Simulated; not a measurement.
Start from W in the bcc (W type) structure (space group Im-3m, No. 229; a = 3.184 Å; relaxed with 0.1 eV smearing). Axes: x, y, z lie along the cube axes.

The values are results of PBE, scalar-relativistic without spin-orbit coupling, not measurements.

Before the change:

The pressure is 0.0 GPa. The band gap comes out as zero.

The change: the symmetric strain tensor [0.0164 -0.0032 -0.0067; -0.0032 0.0225 -0.0062; -0.0067 -0.0062 0.0171], atoms relaxed at fixed cell.

Problem. Predict the new pressure, band gap and energy relative to the base.

Solution. The pressure (mean of the normal stresses, compression positive) goes from zero to -14.9 GPa; the band gap stays zero; the energy grows by 47 meV/atom.

No phonon test of stability was made. The final runs are not spin-polarised.
